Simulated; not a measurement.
BiOF (P4/nmm, No. 129) was calculated with LDA (plane waves, PAW).

Numerical settings: plane-wave cutoff 520 eV, 10×10×6 k mesh (along the axes of the cell as run), Fermi–Dirac smearing 0.01 eV, scalar-relativistic PAW data made under PBE.

Cell (measured lattice):

```yaml
crystal:
  lattice:
    - [3.75600, 0.00000, 0.00000]
    - [0.00000, 3.75600, 0.00000]
    - [0.00000, 0.00000, 6.23400]
  atoms:
    - { symbol: Bi, position: [0.00000, 0.50000, 0.20770] }
    - { symbol: Bi, position: [0.50000, 0.00000, 0.79230] }
    - { symbol: F, position: [0.00000, 0.50000, 0.65240] }
    - { symbol: F, position: [0.50000, 0.00000, 0.34760] }
    - { symbol: O, position: [0.00000, 0.00000, 0.00000] }
    - { symbol: O, position: [0.50000, 0.50000, 0.00000] }
```

Problem. Estimate the band gap and Γ–Γ gap that the calculation returns.

Solution. 
band gap: 3.04 eV
Γ–Γ gap: 4.11 eV

Note: cell and atoms aren't relaxed at this level (largest force component 0.17 eV/Å, pressure -6.0 GPa).

Spin–orbit coupling is not included; with these elements it can move the gap by several tenths of an eV or more.

It cost around 30 core-seconds (rough) of CPU time.
